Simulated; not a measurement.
AlN (P6_3/mmc), r2SCAN with spin-orbit coupling, rigid bands: Condition of this run: uniaxial stress along c of 18 GPa (compression positive) (the target of the relaxation). band gap 4.35 eV, N_c = 5.15e18 cm⁻³ and N_v = 1.44e19 cm⁻³ at 300 K, conductivity masses along x (a = (3.35, 0.00, 0.00) Å; b = (-1.68, 2.90, 0.00) Å; c = (0.00, 0.00, 3.91) Å) of 0.304 mₑ (electrons) and 0.915 mₑ (holes). Take k_BT = 0.02585 eV.

Q: Find the intrinsic carrier density and the intrinsic Fermi level.

A: n_i = √(N_c N_v) exp(−E_g/2k_BT) = 8.61e18 × exp(−84.13) = 2.5e-18 cm⁻³. The level lies (k_BT/2) ln(N_v/N_c) = 13 meV from mid-gap (positive towards the conduction band). Each 0.1 eV added to the gap lowers n_i by a factor of 6.9.

Q: A film of it is 5 nm thick, with its normal along the direction named. Estimate the confinement energies in an infinite well.

A: ħ²π²/(2m t²) = 0.376 eV·nm²/(m/mₑ × t²) gives 49.5 meV for electrons and 16.4 meV for holes, so the gap would widen to about 4.42 eV. Finite barriers and nonparabolic bands lower this, and with several valleys or bands the heaviest mass along the normal sets the lowest level, not this average.

Q: What thermal injection velocity √(2k_BT/πm) limits a ballistic channel along the direction named?

A: 9.76e6 cm/s for electrons and 5.62e6 cm/s for holes, a ratio of √(m_h/m_e) = 1.73, for dilute carriers.

Rigid, parabolic bands with the computed gap; masses take one relaxation time for all states. Geometry: cell and atoms relaxed with PBEsol.
